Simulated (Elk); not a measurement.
```xyz
2
Lattice="0.0000 2.4775 2.4775 2.4775 0.0000 2.4775 2.4775 2.4775 0.0000" Properties=species:S:1:pos:R:3 pbc="T T T"
In     0.0289     0.0289     0.0289
N      1.2388     1.2388     1.2388
```

Method of the run: LDA (PW92), all-electron FP-LAPW, Elk's shipped species files, APW+lo basis with extra local orbitals (Elk 10.2.4).

The set-up and first iterations of an Elk log for InN (R3m, 2 atoms in the cell):

```
│ Elk code version 10.2.4 │

All units are atomic (Hartree, Bohr, etc.)

│ Ground-state run starting from atomic densities │

Lattice vectors :
   0.000000000       4.681890960       4.681890960
   4.681890960       0.000000000       4.681890960
   4.681890960       4.681890960       0.000000000

Unit cell volume      :    205.2550638
Brillouin zone volume :    1.208497412

Muffin-tin inner radius fraction :   0.1000000000E-01

Nuclei treated as point charges

Species :    1 (In)
 parameters loaded from : In.in
 name : indium
 nuclear charge    :   -49.00000000
 electronic charge :    49.00000000
 atomic mass :    209300.4100
 muffin-tin radius :    2.184000000
 number of radial points in muffin-tin :    597
 atomic positions (lattice), magnetic fields (Cartesian) :
   1 :   0.00000000  0.00000000  0.00000000    0.00000000  0.00000000  0.00000000

Species :    2 (N)
 parameters loaded from : N.in
 name : nitrogen
   [... lines left out ...]
 using average radius
Maximum |G+k| for APW functions       :    4.058441558
Maximum (1/2)|G+k|²                   :    8.235473942
Maximum |G| for potential and density :    14.00000000
 potential will be trimmed for |G| > 2 gkmax
Constant for pseudocharge density :    8
Radial integration step length :    4

G-vector grid sizes :     30    30    30
Number of G-vectors :     9505

Maximum angular momentum used for
 APW functions                      :    8
 outer part of muffin-tin           :    6
 inner part of muffin-tin           :    2

Total nuclear charge    :   -56.00000000
Total core charge       :    32.00000000
Total valence charge    :    24.00000000
Total excess charge     :    0.000000000
Total electronic charge :    56.00000000

Effective Wigner radius, rₛ :   0.9564723386

Number of empty states         :    8
Total number of valence states :   20
Total number of core states    :   32

Conduction state local-orbitals added automatically
Total number of local-orbitals :  148

Exchange-correlation functional :      3     0     0
 Perdew-Wang/Ceperley-Alder, Phys. Rev. B 45, 13244 (1992)
 gradient requirement :    0
 local density approximation (LDA)

Smearing type :    3
 Fermi-Dirac
Smearing width :   0.7349860000E-03
Effective electronic temperature (K) :    232.0902224

Mixing type :    3
 Broyden mixing, J. Phys. A: Math. Gen. 17, L317 (1984)

Kohn-Sham potential initialised from atomic data
│ Self-consistent loop started │
│ Loop number : 1 │
 total energy                :     -5933.73935944
│ Loop number : 2 │
 total energy                :     -5933.83890538
RMS change in Kohn-Sham potential (target) :   0.3072252432     (  0.3700000000E-15)
Absolute change in total energy (target)   :   0.9954594171E-01 (  0.3700000000E-13)
│ Loop number : 3 │
 total energy                :     -5934.16188640
RMS change in Kohn-Sham potential (target) :   0.2087892286     (  0.3700000000E-15)
Absolute change in total energy (target)   :   0.3478675052     (  0.3700000000E-13)
│ Loop number : 4 │
 total energy                :     -5933.91822980
RMS change in Kohn-Sham potential (target) :   0.1267495062     (  0.3700000000E-15)
Absolute change in total energy (target)   :   0.1566897297     (  0.3700000000E-13)
│ Loop number : 5 │
 total energy                :     -5933.29110156
RMS change in Kohn-Sham potential (target) :   0.5946471735E-01 (  0.3700000000E-15)
Absolute change in total energy (target)   :   0.6663006738     (  0.3700000000E-13)
│ Loop number : 6 │
 total energy                :     -5932.81971960
RMS change in Kohn-Sham potential (target) :   0.2273871549E-01 (  0.3700000000E-15)
Absolute change in total energy (target)   :   0.6379571289     (  0.3700000000E-13)
│ Loop number : 7 │
 total energy                :     -5932.50418384
RMS change in Kohn-Sham potential (target) :   0.2466219792E-02 (  0.3700000000E-15)
   [... lines left out ...]
```

Question: Will this run converge, and how will it end?

Answer: The run ended unconverged after 100 iterations. The cause is the targets, not an unstable loop: the energy target of 0.37E-13 Ha is finer than double precision can resolve in a total energy of this size. The last printed change in energy is 0.395E-07 Ha, so the energy is settled for ordinary purposes, though the run counts as unconverged. The log goes on:

```
 total energy                :     -5932.47841944
RMS change in Kohn-Sham potential (target) :   0.2234083793E-08 (  0.3700000000E-15)
   [... lines left out ...]
RMS change in Kohn-Sham potential (target) :   0.1737524512E-08 (  0.3700000000E-15)
Absolute change in total energy (target)   :   0.5188121577E-07 (  0.3700000000E-13)
│ Loop number : 98 │
 total energy                :     -5932.47841945
RMS change in Kohn-Sham potential (target) :   0.2116357232E-08 (  0.3700000000E-15)
Absolute change in total energy (target)   :   0.6843401934E-07 (  0.3700000000E-13)
│ Loop number : 99 │
 total energy                :     -5932.47841951
RMS change in Kohn-Sham potential (target) :   0.1866967488E-08 (  0.3700000000E-15)
Absolute change in total energy (target)   :   0.3953027772E-07 (  0.3700000000E-13)
│ Loop number : 100 │
Reached self-consistent loops maximum

Energies :
 Fermi                       :     0.238935919522
 total energy                :     -5932.47841955

Density of states at Fermi energy :    22.90025608
 (states/Hartree/unit cell)

Estimated indirect band gap :   0.7874537394E-01
 from k-point      1 to k-point      2
Estimated direct band gap   :   0.9397863640E-01
 at k-point      2

Charges :
 core                        :    32.00000000
 valence                     :    24.00000000
 interstitial                :    3.972642226
 muffin-tins (core leakage)
  species :    1 (In)
   atom    1                 :    46.44124484     (  0.1371808486E-02)
  species :    2 (N)
   atom    1                 :    5.586112930     (  0.4095171008E-05)
 total in muffin-tins        :    52.02735777
 total calculated charge     :    55.99942024
 total charge                :    56.00000000
 error                       :   0.5797641131E-03

│ Self-consistent loop stopped │
```

The band gaps estimated in the log are not real gaps: the large density of states at the Fermi energy shows partly filled states there, and the estimate sees only the few k-points of a coarse mesh.

The starting cell is zincblende InN. It has typed, rounded lattice constants, without a prior relaxation at this level. Its lattice was rescaled by up to half a per cent. One atom was moved a little off its site on purpose. Values depend on the basis (sphere radii, cutoffs, local orbitals), which need not be converged.

The run was DFT, LDA (PW92), all-electron FP-LAPW, Elk's shipped species files, APW+lo basis with extra local orbitals. Main settings of its input:

```
setting           value
-------  --------------
rgkmax              7.5
swidth   0.000734986 Ha
ngridk            4 4 4
gmaxvr        14 1/bohr
nxlo                  2
lorbcnd            true
rmtscf             0.84
lmaxi                 2
epspot       3.7e-16 Ha
epsengy      3.7e-14 Ha
maxscl              100
```
